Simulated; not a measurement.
Base system: BP in the zinc blende structure (space group F-43m, No. 216; a = 4.5366 Å).

Computed with r2SCAN/PAW, no spin-orbit coupling.

Base values:

Gap between the host's bands: 1.41 eV
Gap character: indirect, Γ → a point along ⟨100⟩, 1.15 Å⁻¹ from Γ

Perturbation: 0.0163 holes added to each cell, a density of 7.0×10^20 cm⁻³, with a uniform compensating background at fixed cell and a 300 K Fermi–Dirac width.

Question: Estimate the effect on the gap between the host's bands.

Answer: The gap between the host's bands increases by 0.01 eV, from 1.41 eV to 1.42 eV.

Question: Estimate the effect on the Fermi level from band edge.

Answer: The Fermi level relative to the doped band's edge (positive inside the band; to 0.05 eV) amounts to +0.25 eV.

Question: What happens to the gap character?

Answer: The gap character remains indirect, Γ → a point along ⟨100⟩, 1.15 Å⁻¹ from Γ.

Carriers are added with a uniform compensating background; total energy and stress of such cells depend on the potential's zero and are not compared. Each relaxation kept the symmetry of its starting cell; stability was not tested.
